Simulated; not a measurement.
## Point defect Hf on the Si site in 3C silicon carbide

The numbers are results of PBE, PAW (plane waves to 420 eV), not measurements. Cell and caveats: 64-site cell; 2×2×2 shifted k-points; start: the Si site; no spin–orbit coupling; energies good to tenths of an eV.

Neighbours after relaxation, in Å: of the Hf atom: C 2.10, C 2.10, C 2.10, C 2.10.

Formation energies E_f are those of the neutral cell. Chemical conditions: C-rich (Δμ(Si) = -0.41 eV, Δμ(Hf) = -1.83 eV, bounded by HfC (Fm-3m); only phases computed here count, gases as isolated molecules at 0 K); Si-rich (Δμ(Si) = 0.00 eV, Δμ(Hf) = -1.63 eV, bounded by HfSi (Pnma); only phases computed here count, gases as isolated molecules at 0 K). Reference phases: Hf: hcp Hf, Si: silicon.

| charge | moment (μB) | largest move off a lattice site (Å) | E_f, C-rich (eV) | E_f, Si-rich (eV) |
|---|---|---|---|---|
| 0 | not spin-polarised | 0.20 | 3.30 | 3.49 |
